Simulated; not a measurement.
Cell and atoms of molten indium oxide (In42O63): The frame is taken from the liquid, at a set temperature of 2400 K (mean kinetic temperature of the stretch 2520 K), run with the CHGNet potential and a short-range wall. O atoms were pushed apart under 1.9 Å during the dynamics, to hinder bonds among them. The volume is set by the preparation, not predicted. It is a model cell: composition and starting density were chosen by hand, and all elements were melted together. Levels lie close to the Fermi energy in this frame, and no moments were tried. The stretch lasted under a few ps.

```xyz
105
Lattice="11.3213 0.0000 0.0000 0.0000 11.3213 0.0000 0.0000 0.0000 11.3213" Properties=species:S:1:pos:R:3 pbc="T T T"
In     3.2438     7.2821     8.5336
In     8.6751     0.1479     7.0275
In     5.7700    10.8713    10.4164
In     8.3087     4.1804     1.0071
In     5.1803    10.0140     7.3506
In     2.5584     0.3494     2.6783
In     6.2466     1.1513     1.7057
In     4.7279     7.1139     5.4527
In     3.2199     8.1377     0.3504
In     0.6000     8.2263     9.3250
In     9.8200     5.9906     8.2363
In    10.5454     8.5079     6.0682
In     2.0646    10.6033     8.0877
In     9.7499     0.3302     3.7723
In     0.4582     5.5454     0.3483
In     7.9787     2.4595     9.9226
In    10.0077     2.9988     6.3133
In     6.4628     1.0031     4.5400
In    10.9335     2.9212     1.9163
In     8.3262     9.8389     1.3481
In     2.0377     1.3933     6.1364
In     6.9844     3.9861     3.7624
In     4.4103     4.6786     1.0208
In     7.8447     7.5430     4.7652
In     8.9419     6.9951     0.0319
In     1.8306     5.3431     5.9680
In    10.3658     5.2183     4.0471
In     2.7361     5.4319     2.5796
In     5.0822     9.3208     3.0588
In     2.6038     4.5502     9.4328
In     9.4468    10.1356     9.8170
In     2.2450     8.4427     4.8238
In     3.6991     3.1005     4.1354
In     3.1787     1.7597    10.8449
In     0.8926     0.3169    10.9704
In    11.1285     2.5576     9.8119
In     5.8360     7.8069     0.3479
In     6.1168     4.8517     9.7548
In     7.2712     7.8662     8.2734
In     4.8286     2.4204     7.7306
In     6.8870     4.8768     7.0148
In     0.5712     8.8106     1.7771
O      1.5208     6.7438     4.3068
O      2.4485     4.7124    11.3169
O      4.4112     3.7166    10.0099
O      4.9172     6.8137    10.1635
O      3.9549     1.3813     1.4221
O      4.6022     0.7689     9.1388
O      9.9676     0.7880    10.9103
O      0.4839     1.0293     2.7309
O      6.3680     5.8189     5.0158
O      1.2651     9.1927     6.7756
O     11.1521     5.0493     6.2187
O      5.7260     3.0521     5.3685
O      0.5600     0.6997     7.3908
O      6.8925     8.4759     2.4325
O      7.7540     8.7817    10.8916
O      5.8855     9.2020     9.1238
O      0.5615     4.7813     2.4456
O      5.3345     5.7754     7.4988
O      9.4390     4.0639     2.6962
O      4.9721     9.7680     0.7319
O      7.2783     2.5467     0.3786
O      1.0603     9.8097     3.8209
O      6.5241     5.1001     0.3580
O      1.9292     6.9838    10.4470
O      8.7594     9.6751     8.0819
O      2.8096     3.2114     7.2737
O      7.8576     0.1126     2.5757
O      1.1521     6.9205     1.5444
O     10.0787     7.7789     4.0336
O     10.3717     6.1048    10.3125
O      6.3286     8.6097     6.1842
O      7.7191     0.4873    10.4154
O      8.0698     6.3757     9.0996
O     10.4659     8.4124     0.1728
O      1.5771     1.8392     9.3382
O      8.4454     4.4286     5.5009
O      0.3489     6.7952     8.0054
O      9.0953     7.2404     6.7996
O      9.2119     4.0691     7.8875
O      0.4679     4.6650     8.9727
O      3.6568     5.4050     4.5356
O      5.3911     2.9407     2.8199
O     10.1375    10.5698     2.0359
O      1.2457     2.1162     0.8403
O      4.2637     7.0436     1.6736
O      8.3755     6.2738     1.8708
O      3.0647     9.5465     9.5446
O      3.2027     3.4558     2.2180
O      8.7982     1.4892     4.8746
O      9.8849    10.7194     5.6343
O      6.6248     0.3309     6.6946
O     10.3537     3.7254     0.0595
O      3.5664     0.2416     7.1436
O      2.2156    10.6355     0.8480
O      3.0805     0.1252     4.9421
O      6.7999     3.2291     8.3644
O      3.3937     8.3827     6.6865
O      3.7561     8.0809     3.6676
O      5.0808    11.2518     3.4558
O      0.4218    10.2765     9.4810
O      9.5472     1.7251     7.9351
O      1.3560     2.9081     4.9189
O      2.9479     5.5648     7.6045
```

These are PBE, scalar-relativistic without spin-orbit coupling (plane waves to 420 eV, PAW) values and carry that method's errors. Sampling: the zone centre alone; Fermi-Dirac width 0.1 eV; no spin polarisation. One k-point is coarse where levels lie close to the Fermi energy, as here: forces can move by some tenths of an eV/Å on a denser mesh.

Q: What static pressure (without the ions' kinetic part) does the frame have on this sampling and cutoff?

A: 7.02 GPa

Q: What forces act on the atoms?

A: 
```
atom     Fx     Fy     Fz
----  -----  -----  -----
In1    1.39   2.37   0.85
In2   -0.42   0.21  -0.41
In3    0.17   0.30  -1.01
In4    0.77   2.19   0.36
In5   -1.04   1.74  -1.16
In6   -1.46  -0.28   1.70
In7   -1.70   0.65  -0.70
In8    0.53  -1.52   0.91
In9   -3.28   1.86  -2.17
In10  -0.29   0.14   1.68
In11   3.44  -3.23  -0.56
In12   1.61   2.15  -0.52
In13  -1.58   0.23  -0.05
In14   4.15  -3.35  -3.01
In15  -0.05  -1.68  -1.76
In16   2.77  -2.07  -4.48
In17  -0.02   0.82   0.06
In18   0.82   0.23   3.21
In19   3.40  -2.54   0.78
In20   0.90  -0.49   1.08
In21  -1.27   1.48   0.24
In22   0.58   1.21   2.73
In23   3.24  -1.48  -3.72
In24   0.95  -0.50  -0.57
In25  -0.66   0.50   0.66
In26  -0.42  -1.27  -1.00
In27   1.64   2.96   1.74
In28  -5.92   4.29   3.93
In29   2.08   0.77  -1.52
In30  -2.24  -0.74  -5.18
In31   1.17   2.48   3.11
In32  -3.11   4.54   2.70
In33  -0.16   0.04   3.13
In34   1.26   1.07  -0.13
In35  -2.56  -0.87   1.68
In36  -2.38   2.18  -1.69
In37   3.48  -0.06   0.92
In38  -0.92   1.88  -2.02
In39  -1.17   4.08  -2.41
In40  -1.13  -0.63  -0.45
In41   5.20  -2.49  -3.83
In42  -2.02   2.94   2.33
O43   -1.76  -3.15   0.23
O44   -0.07   0.05   4.13
O45    0.39  -1.49   0.71
O46   -0.66  -0.66  -0.80
O47    1.80  -0.77  -1.44
O48    0.23   0.71   2.16
O49    2.25   0.06  -1.05
O50   -1.36   0.85   1.24
O51    1.04   1.66  -1.53
O52   -2.63  -0.87  -0.64
O53   -1.49  -1.17  -2.22
O54   -0.57  -1.38   0.67
O55    0.48  -0.07  -0.50
O56    0.18   0.14   0.23
O57   -0.11  -0.17   0.65
O58   -0.04   0.05  -0.84
O59   -0.20  -0.72   0.55
O60   -1.57   2.33   2.12
O61   -2.18  -2.01   1.07
O62   -0.11  -0.98   0.18
O63   -1.47   0.29   3.26
O64    0.28  -0.49  -2.20
O65   -1.37   0.77   1.16
O66    0.81   1.34  -1.52
O67   -0.76  -1.55  -0.93
O68    1.99  -1.58  -0.07
O69   -2.05   1.46   0.53
O70    2.54   1.95   1.56
O71   -1.77  -1.16   1.22
O72   -0.15   0.28  -0.09
O73    0.47  -1.07  -0.55
O74   -1.94  -2.93  -0.42
O75   -2.29  -2.30   3.29
O76    0.47   1.95  -0.67
O77    2.62  -1.38   0.97
O78   -0.09  -0.47  -1.88
O79    0.51   1.62  -1.51
O80   -2.26   1.09  -1.63
O81   -1.33   1.21   1.53
O82    1.03  -2.77   1.21
O83    0.14  -1.75   0.04
O84    3.54   0.02  -0.97
O85    0.39  -1.82  -0.49
O86    0.88  -0.43  -2.31
O87    0.73  -2.24  -0.41
O88    0.14  -0.71  -0.66
O89    0.41  -2.20   0.21
O90   -1.14   1.19  -0.72
O91   -3.15   4.10   2.39
O92    0.95  -2.96  -0.58
O93   -1.18  -0.12  -0.83
O94   -1.61   0.12   0.47
O95    2.37  -0.35  -0.03
O96   -0.24  -2.18   0.47
O97   -0.25   0.38  -2.85
O98   -1.63  -0.13   0.64
O99    3.09  -0.65  -0.08
O100   1.67  -0.77   0.58
O101   0.87   1.35  -0.47
O102  -1.56  -0.87   0.29
O103  -0.10  -0.43   1.56
O104   0.91   1.15  -0.83
O105   0.13   0.54   0.94
```
(forces in eV/Å)
